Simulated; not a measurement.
# A computed series for C: response to strain

Consider C in the diamond structure (space group Fd-3m, No. 227; a = 3.560 Å). Axes: x, y, z lie along the cube axes.

Strains are applied to the cell and any free atomic positions relax; under biaxial strain the out-of-plane vector relaxes too.

Level of theory: r2SCAN (PAW; 500 eV plane waves; no spin-orbit coupling).

Candidates:
(a) biaxial strain +0.42 %, plane normal [111], relaxed out of plane
(b) biaxial strain +0.83 %, plane normal [111], relaxed out of plane
(c) biaxial strain +2.50 %, plane normal [111], relaxed out of plane
(d) biaxial strain +2.08 %, plane normal [111], relaxed out of plane
(e) biaxial strain +1.67 %, plane normal [111], relaxed out of plane

Notes on the quantities. energy relative to the base: free energy F.

Question: Order them by energy relative to the base, highest first.

Answer: (c) biaxial strain +2.50 %, plane normal [111], relaxed out of plane (+27 meV/atom), (d) biaxial strain +2.08 %, plane normal [111], relaxed out of plane (+19 meV/atom), (e) biaxial strain +1.67 %, plane normal [111], relaxed out of plane (+12 meV/atom), (b) biaxial strain +0.83 %, plane normal [111], relaxed out of plane (+3.1 meV/atom), (a) biaxial strain +0.42 %, plane normal [111], relaxed out of plane (+0.8 meV/atom)

Whether these cells are dynamically stable was not tested.
